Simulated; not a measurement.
Zincblende SiC (3C, lowered to I-4m2 by the stress), PBEsol with spin-orbit coupling, rigid bands run with an electronic-structure code: Condition of this run: uniaxial stress zz = -1 GPa (compression positive) (the target of the relaxation). band gap 1.22 eV, N_c = 1.10e19 cm⁻³ and N_v = 1.03e20 cm⁻³ at 300 K, conductivity masses along y (a = (0.00, 2.18, 2.19) Å; b = (2.18, 0.00, 2.19) Å; c = (2.18, 2.18, 0.00) Å) of 0.326 mₑ (electrons) and 0.684 mₑ (holes). Take k_BT = 0.02585 eV.

Find the intrinsic carrier density and the intrinsic Fermi level.

n_i = √(N_c N_v) exp(−E_g/2k_BT) = 3.37e19 × exp(−23.60) = 1.9e9 cm⁻³. The level lies (k_BT/2) ln(N_v/N_c) = 29 meV from mid-gap (positive towards the conduction band). Each 0.1 eV added to the gap lowers n_i by a factor of 6.9.

What built-in voltage has an abrupt junction with N_A = 1e17 and N_D = 1e18 cm⁻³, all dopants ionised?

V_bi = E_g/e − (k_BT/e) ln(N_c N_v/(N_A N_D)) = 1.22 − 0.02585 × 9.34 = 0.98 V. It follows the computed gap one for one.

A film of it is 2 nm thick, with its normal along the direction named. Estimate the confinement energies in an infinite well.

ħ²π²/(2m t²) = 0.376 eV·nm²/(m/mₑ × t²) gives 288 meV for electrons and 137 meV for holes, so the gap would widen to about 1.65 eV. Finite barriers and nonparabolic bands lower this, and with several valleys or bands the heaviest mass along the normal sets the lowest level, not this average.

Rigid, parabolic bands with the computed gap, which PBEsol puts far too low for SiC: the real n_i is many orders of magnitude lower, and the real built-in voltage higher; masses take one relaxation time for all states.
